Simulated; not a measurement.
Data:

```
CELL_PARAMETERS angstrom
      0.03148     2.20159     2.20159
      2.20159     0.03148     2.20159
      2.23307     2.23307     0.00000
ATOMIC_POSITIONS crystal
  Al 0.00190 0.00190 0.99810
  N  0.24810 0.24810 0.25190
```

No spin polarisation.

All numbers come from PBE/PAW, without spin-orbit coupling. k-mesh 13×13×13 (Γ-centred); smearing 0.05 eV (Fermi–Dirac).

**Question.** Predict the smallest direct gap, band gap and stress.

**Answer.** The smallest direct gap is 3.84 eV, the band gap comes out as 3.17 eV and the stress (xx, yy, zz, yz, xz, xy; compression positive) is (0.11, 0.11, -0.04, 0.00, 0.00, -5.09) GPa.

The cells carry an imposed strain or load. Stability against distortions was not tested. The cell was made from AlN in the zinc blende structure (space group F-43m, No. 216) by this change: tensor shear ε_xy = +1.43 %. This is not the structure that AlN has at room temperature and ambient pressure.
